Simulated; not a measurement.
Take VO$_{2}$ in the rutile structure (space group P4_2/mnm, No. 136; a = 4.536 Å, c = 2.802 Å; ferromagnetic) as the base.

Method: PBEsol, PAW, 420 eV (no spin-orbit coupling).

Base values:

| Item | Result |
|---|---|
| Magnetic state | ferromagnetic |
| Lattice parameter a | 4.536 Å |

Perturbation: a hydrostatic pressure of 3 GPa.

**Question.** What happens to the magnetic state and lattice parameter a?

**Answer.** The magnetic state remains ferromagnetic; the lattice parameter a falls by 0.018 Å (4.536 Å → 4.518 Å).

The magnetic state is the one reached from the starting moments; the real material's order can differ, and small cells can't hold many antiferromagnetic ones. Load acts through the strain it causes; cell and atoms are relaxed under it. Stability against distortions was not tested. No Hubbard U is applied, and correlation can decide whether such a compound is a metal. The base started in P2_1/c and relaxed to P4_2/mnm at this level.
